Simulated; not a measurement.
Data:

End structure of a constructed model of the (111) surface of fcc Rh, a pseudomorphic layer of Co in the other hollow (bottom of the slab: a bare face, its two planes held):

```yaml
crystal:
  lattice:
    - [2.70822, 0.00000, 0.00000]
    - [-1.35411, 2.34539, 0.00000]
    - [0.00000, 0.00000, 29.50000]
  atoms:
    - { symbol: Rh, position: [0.33333, 0.66667, 0.27324] }
    - { symbol: Rh, position: [0.66667, 0.33333, 0.34819] }
    - { symbol: Rh, position: [0.00000, 0.00000, 0.42239] }
    - { symbol: Rh, position: [0.33333, 0.66667, 0.49763] }
    - { symbol: Rh, position: [0.66667, 0.33333, 0.57259] }
    - { symbol: Rh, position: [0.00000, 0.00000, 0.64832] }
    - { symbol: Co, position: [0.66667, 0.33333, 0.71609] }
```

Model: 7-atom slab, 13.4 Å thick at the start with caps and adatoms (thin: gaps and levels are the slab's own), 16x16x1 mesh, Fermi-Dirac 0.1 eV, dipole correction, 2 atoms held, the rest relaxed; start symmetry kept, larger cells not searched; spin-polarised, ending with about 2.4 μB a cell; orders that need a larger cell were not tried, no spin-orbit, no U. In PBE it is, or lies within 0.01 eV a 1x1 cell of, the lowest of the 2 structures of its composition computed so far; subsurface sites and larger cells were not tried.

### Question
What work function of the top face does PBE run with an electronic-structure code give?

### Answer
4.72 eV
